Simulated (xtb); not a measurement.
xtb 6.7.1, GFN1-xTB: Mg(amdMe)(k2OAc)(tmeda), 47 atoms. The geometry is a generated start, not checked to be a minimum at this level.

```yaml
method: GFN1-xTB
"--acc": 1 (default)
"--etemp (K)": 300 (default)
detailed input (--input): "none: ANC optimiser, Lindh (1995) Hessian, microcycle=20, maxdispl=1.0, hlow=0.01 (default)"
basis_functions: 132
valence_electrons: 110
```

The structure is relaxed from this start with --opt LEVEL for the levels crude, sloppy, loose, lax, normal, tight, vtight, extreme, once each. Up to the end of the extreme run atoms move by at most 0.42 Å along an axis.

Q: Which level is enough to come within 5 meV of the tightest end point?

A: lax: 18 cycles against 44, ending 1.9 meV above.

```csv
level,cycles,energy above the extreme run (meV),gradient norm (eV/Å)
crude,6,19,0.29
sloppy,8,14,0.21
loose,13,6.7,0.11
lax,18,1.9,0.062
normal,21,1.3,0.030
tight,41,0.019,0.0061
vtight,44,under 0.01,0.0022
extreme,44,—,0.0022
```
